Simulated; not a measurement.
Formation energies of neutral defects against the elements (graphite for carbon, diatomic gases, S8), in rutile SnO2 (eV), each at one geometry relaxed with PBE and evaluated with PBE, r2SCAN. Details: 72-site cell; 2×2×2 shifted k-points; charged states image-corrected; no band-filling correction; no spin–orbit coupling; no Hubbard U; not converged in cell size; PBE's gap is too narrow, so levels and Fermi-level ranges are squeezed; flagged in the runs: for some of the defects a doubtful potential alignment, a host whose relaxation on this sampling wasn't shown to rest, a strain field that reaches the edge of the cell.

| defect | x: PBE (eV) | y: r2SCAN (eV) |
|---|---|---|
| Ti on the Sn site | -3.82 | -3.63 |
| Si on the Sn site | -1.51 | -0.74 |
| Ga on the Sn site | 1.63 | 2.29 |
| Pb on the Sn site | 2.70 | 2.76 |
| Co on the Sn site | 3.44 | 4.13 |
| H on the O site | 3.79 | 4.47 |
| N on the O site | 4.51 | 4.45 |
| C on the O site | 7.43 | 7.60 |
| S on the O site | 3.90 | ? |

**Question.** Fit a straight line to the 8 complete rows and predict the last.

**Answer.** Means: x = 2.271, y = 2.666; Sxx = 87.293, Sxy = 85.409. Slope 85.409 / 87.293 = 0.98, intercept 2.666 − 0.98 × 2.271 = 0.44 eV; the rows scatter by 0.35 eV about the line, and R² = 0.99. Prediction: 0.44 + 0.98 × 3.90 = 4.26 eV. The calculation gave 3.77 eV, 0.49 eV below the line, within twice its scatter.
